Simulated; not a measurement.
A structure of (GaN)7/(NbN)7 rock salt (110) superlattice on NbN (GaN and NbN held in this type, which need not be the stable form) (the substrate's cell is 0.2 % off cubic on its mesh, so the two in-plane strains differ) off equilibrium:

```xyz
28
Lattice="3.1284 0.0000 0.0000 0.0000 4.4167 0.0000 0.0000 0.0000 21.2264" Properties=species:S:1:pos:R:3 pbc="T T T"
Ga     0.0000     0.0000     0.0000
N      0.0000     2.2083     0.0000
Ga     1.5642     2.2083     1.4682
N      1.5642     0.0000     1.4682
Ga     0.0000     0.0000     2.9363
N      0.0000     2.2083     2.9363
Ga     1.5642     2.2083     4.4044
N      1.5642     0.0000     4.4044
Ga     0.0000     0.0000     5.8726
N      0.0000     2.2083     5.8726
Ga     1.5642     2.2083     7.3407
N      1.5642     0.0000     7.3407
Ga     0.0000     0.0000     8.8089
N      0.0000     2.2083     8.8089
Nb     1.5642     2.2083    10.3251
N      1.5642     0.0000    10.3251
Nb     0.0000     0.0000    11.8892
N      0.0000     2.2083    11.8892
Nb     1.5642     2.2083    13.4534
N      1.5642     0.0000    13.4534
Nb     0.0000     0.0000    15.0176
N      0.0000     2.2083    15.0176
Nb     1.5642     2.2083    16.5818
N      1.5642     0.0000    16.5818
Nb     0.0000     0.0000    18.1460
N      0.0000     2.2083    18.1460
Nb     1.5642     2.2083    19.7102
N      1.5642     0.0000    19.7102
```

Level of theory: PBE (plane waves to 420 eV, PAW). Spin–orbit coupling is left out; the runs are not spin-polarised. Its k-point mesh 12×8×2, Fermi–Dirac width 0.05 eV.

Task: What forces act on the atoms (eV/Å, in the order given), and what is the pressure?

Result: 
```csv
atom,Fx,Fy,Fz
Ga1,0.000,0.000,0.749
N2,0.000,0.000,0.390
Ga3,0.000,0.000,0.765
N4,0.000,0.000,-0.666
Ga5,0.000,0.000,0.415
N6,0.000,0.000,-0.396
Ga7,0.000,0.000,0.000
N8,0.000,0.000,0.000
Ga9,0.000,0.000,-0.415
N10,0.000,0.000,0.396
Ga11,0.000,0.000,-0.765
N12,0.000,0.000,0.666
Ga13,0.000,0.000,-0.749
N14,0.000,0.000,-0.390
Nb15,0.000,0.000,2.987
N16,0.000,0.000,-1.460
Nb17,0.000,0.000,0.317
N18,0.000,0.000,0.424
Nb19,0.000,0.000,-0.041
N20,0.000,0.000,-0.041
Nb21,0.000,0.000,0.000
N22,0.000,0.000,0.000
Nb23,0.000,0.000,0.041
N24,0.000,0.000,0.041
Nb25,0.000,0.000,-0.317
N26,0.000,0.000,-0.424
Nb27,0.000,0.000,-2.987
N28,0.000,0.000,1.460
```

Pressure: -1.46 GPa.
